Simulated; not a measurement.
This concerns the formation energy of ZnS (rock salt, Fm-3m) from the elements. Reaction: S (Fddd) + Zn (hcp) → ZnS (rock salt). Negative: the products are lower in energy. The value is per atom of the solid.

ZnS (rock salt, Fm-3m), 8 atoms in the cell; this is a structure built by hand that this text hasn't matched to a measured one, k-point mesh 10×8×4 on the run's own vectors.
```yaml
crystal:
  lattice:
    - [0.00000, 3.55968, 0.00000]
    - [0.00000, 0.00000, 3.56098]
    - [10.06351, 0.00000, 0.00000]
  atoms:
    - { symbol: Zn, position: [0.25000, 0.25023, 0.12500] }
    - { symbol: Zn, position: [0.75000, 0.75023, 0.37500] }
    - { symbol: Zn, position: [0.75000, 0.74977, 0.87500] }
    - { symbol: Zn, position: [0.25000, 0.24977, 0.62500] }
    - { symbol: S, position: [0.25000, 0.24989, 0.87500] }
    - { symbol: S, position: [0.75000, 0.74989, 0.62500] }
    - { symbol: S, position: [0.75000, 0.75011, 0.12500] }
    - { symbol: S, position: [0.25000, 0.25011, 0.37500] }
```

S (Fddd), 32 atoms in the cell, k-point mesh 4×4×4 on the run's own vectors. Conventional cell: a = 10.3211 Å, b = 12.6924 Å, c = 24.3750 Å, α = β = γ = 90.00°.

Zn (hcp, P6₃/mmc), 2 atoms in the cell, k-point mesh 30×30×12 on the run's own vectors. Conventional cell: a = b = 2.6183 Å, c = 4.8027 Å, α = β = 90.00°, γ = 120.00°.

Plane-wave PAW calculations with the program, its default PAW set, cutoff 420 eV, 500 eV for r2SCAN. The structures are at rest with PBE+D3(BJ); other levels are single points on them. HSE06 runs on coarser k-point meshes, mended by the PBE difference between the two meshes. Some cells are metallic or hold partly filled levels, where a hybrid on a coarse mesh is less sure. Neutral cells; Fermi-Dirac smearing of at most 0.10 eV in the solids, energies taken to zero width. The lattices are those relaxed with PBE+D3(BJ), so at other levels the solids can be strained, which adds to the spread. Larger cells are relaxed from a start prepared with the learned potential CHGNet, on a coarser mesh till forces fall under 0.03 eV/Å, which some starts already meet. A dispersion term (D3(BJ), or D4 for r2SCAN) was computed beside these levels and is taken off wherever the name lacks it. The PAW files were made for PBE and serve at the other functionals too. Space groups of crystals are read within 0.01 Å. No zero-point or thermal terms. The structures are the rest points that the relaxations reached, not proven lowest.

Task: Give the value at the level r2SCAN+D4.

Result: -0.70 eV/atom, for S (Fddd) + Zn (hcp) → ZnS (rock salt).

Task: How does the value move with the functional?

Result: 
```json
[
 {"Functional": "PBE", "value (eV/atom)": "-0.52", "less r2SCAN+D4": "0.18"},
 {"Functional": "r2SCAN", "value (eV/atom)": "-0.67", "less r2SCAN+D4": "0.03"},
 {"Functional": "HSE06", "value (eV/atom)": "-0.67", "less r2SCAN+D4": "0.03"}
]
```

The levels shown span 0.18 eV/atom, from r2SCAN+D4 (-0.70) to PBE (-0.52).
